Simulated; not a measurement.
Consider this model of amorphous Mo₁₆Te₃₂. The frame is taken from the quench, at a set temperature of 300 K (mean kinetic temperature of the stretch 314 K), run with the CHGNet potential and a short-range wall. The volume is set by the preparation, not predicted. It is a model cell: composition and starting density were chosen by hand, and all elements were melted together. Levels lie close to the Fermi energy in this frame, and no moments were tried. The stretch lasted under a few ps.

```
MoTe2
1.0
   11.03551     0.00000     0.00000
    0.00000    11.03551     0.00000
    0.00000     0.00000    11.03551
Mo Te
16 32
Cartesian
  0.06058   4.91571  11.01257
  1.07040   7.13925  10.38990
  5.46596  10.88114   3.83335
  3.17803   3.96199   2.14658
  6.90639   1.55020   5.23562
  5.60848   2.43399   2.28636
  3.50364   7.56940   9.11142
  9.38308   1.64438   5.23714
  9.36527   9.20208   2.33872
  4.27707   2.65460   4.46419
  7.88965   0.14703   2.73298
  4.78287   0.30062   6.74953
  3.36334   5.73774   0.10764
  6.34556   9.24930   5.97624
  8.77796   9.72195   4.87444
  1.36434   2.67368   3.99834
  3.14664   0.98156   2.63645
  8.78056  10.75248   0.10578
  1.99098   4.96121   8.88271
  9.27018   6.27655   1.81936
  8.07518   7.22976   6.15489
  8.13814   2.88958   2.81386
  8.21703   3.70085   6.55303
  8.52293   3.86902  10.30320
  3.10249  10.56373   8.77347
 10.57084   7.85093   4.39253
 10.75437   3.14879   8.81867
  5.29658   2.98555   6.95681
  2.48675   1.67835   6.26191
  7.75478   0.47814   7.48190
  5.09376   6.93102   7.00738
  0.79994   2.51657   1.20415
  2.66110   4.80851   4.92657
  9.24693   6.69034   9.81900
 10.44417   4.11041   4.83689
  1.54447   6.25705   2.00011
  5.82727   9.19644   8.60174
  1.14952   8.34268   8.01481
  4.67128   3.32170  11.00081
 10.52704  10.68395   6.82562
  3.59950   9.38919   5.09853
 10.84992   0.22239   3.43560
  0.14476   9.47160   0.40283
  5.87998   0.00740   0.83162
  5.40628   4.99712   3.28103
  6.65584   8.45728   3.27744
  5.81420   6.59560  10.48741
  3.17334   8.62565   0.56510
```

These are PBE-D3(BJ), scalar-relativistic without spin-orbit coupling, PAW (unnamed code default set, large-core Te) (plane waves to 420 eV) values and carry that method's errors. Sampling: one k-point at (1/4, 1/4, 1/4); Fermi-Dirac width 0.05 eV; no spin polarisation. One k-point is coarse where levels lie close to the Fermi energy, as here: forces can move by some tenths of an eV/Å on a denser mesh.

Problem. What static pressure (without the ions' kinetic part) does the frame have on this sampling and cutoff?

Solution. 0.53 GPa

Problem. Give the DFT forces beside those of the CHGNet potential, and the mean absolute difference of the components.

Solution. 
```csv
atom,Fx,Fy,Fz,Fx CHGNet,Fy CHGNet,Fz CHGNet
Mo1,0.19,-0.51,0.44,-0.51,-0.41,0.06
Mo2,-0.49,0.77,-0.10,-0.24,0.16,0.10
Mo3,0.31,0.91,-0.62,0.17,0.09,-0.48
Mo4,-1.23,-0.68,1.27,-0.43,-0.20,0.13
Mo5,-0.77,-0.68,-2.13,-0.47,0.03,-1.10
Mo6,-0.13,-1.00,0.47,0.00,-0.62,0.15
Mo7,0.58,0.96,0.24,0.03,0.21,-0.05
Mo8,0.03,-1.75,-0.51,0.52,-0.52,-0.27
Mo9,-0.22,-2.07,0.57,-0.25,-1.39,0.00
Mo10,0.61,1.19,0.71,-0.06,0.18,0.11
Mo11,-0.11,1.80,0.76,-0.19,0.26,0.46
Mo12,-0.30,-0.54,-0.82,0.12,-0.58,0.05
Mo13,0.23,0.54,-0.24,-0.03,0.07,-0.16
Mo14,-0.36,0.64,-0.91,-0.26,0.64,-0.43
Mo15,-0.68,2.04,0.78,-0.49,0.47,0.49
Mo16,0.56,-1.05,-0.28,0.39,-0.61,-0.60
Te17,0.44,-0.22,0.02,0.29,-0.11,-0.06
Te18,-1.07,0.35,-0.55,-0.70,0.47,-0.12
Te19,1.49,1.07,0.17,0.48,0.19,0.01
Te20,-0.59,0.46,-0.23,0.06,0.36,-0.26
Te21,1.29,-0.27,0.61,0.41,0.20,-0.03
Te22,0.61,-0.61,-0.31,0.39,-0.53,0.37
Te23,-0.84,0.70,0.79,-0.34,0.39,0.21
Te24,-0.27,-0.41,0.33,0.04,0.04,0.13
Te25,-0.34,-0.07,0.18,0.13,-0.13,-0.08
Te26,0.39,-0.82,-0.07,0.03,-0.15,0.10
Te27,-0.46,-0.54,0.35,-0.03,-0.22,0.17
Te28,-0.23,0.48,0.67,-0.09,0.06,0.33
Te29,-1.30,-0.47,0.45,-0.54,-0.20,0.24
Te30,-0.34,-1.33,-0.03,0.05,-0.38,0.16
Te31,-0.80,-1.35,-1.08,-0.10,-0.47,-0.39
Te32,-0.16,0.75,-0.04,0.08,0.66,-0.01
Te33,0.11,0.33,-0.85,0.15,0.30,-0.13
Te34,0.77,0.47,-0.14,0.39,0.01,0.08
Te35,0.78,1.05,-0.37,0.05,0.48,-0.01
Te36,-0.49,-0.42,-0.05,0.08,-0.21,0.28
Te37,-0.03,1.31,0.95,-0.06,0.41,0.47
Te38,0.32,-0.54,-0.61,0.09,0.09,-0.36
Te39,-0.09,0.03,-0.96,-0.25,0.08,-0.23
Te40,-0.16,0.51,0.11,-0.18,0.09,-0.20
Te41,0.35,0.00,0.42,0.19,0.07,0.21
Te42,-0.32,0.16,0.22,-0.39,0.18,0.27
Te43,1.65,-0.08,-0.20,0.96,-0.06,-0.24
Te44,-0.47,0.52,0.63,0.07,0.34,0.64
Te45,0.21,-0.48,0.12,-0.13,-0.01,-0.01
Te46,0.63,0.51,-0.21,0.33,0.58,-0.24
Te47,-0.03,-0.77,0.33,-0.01,-0.07,0.13
Te48,0.76,-0.93,-0.27,0.26,-0.23,0.09
```
(forces in eV/Å)
Mean absolute difference 0.394 eV/Å against an r.m.s. DFT component of 0.72 eV/Å.
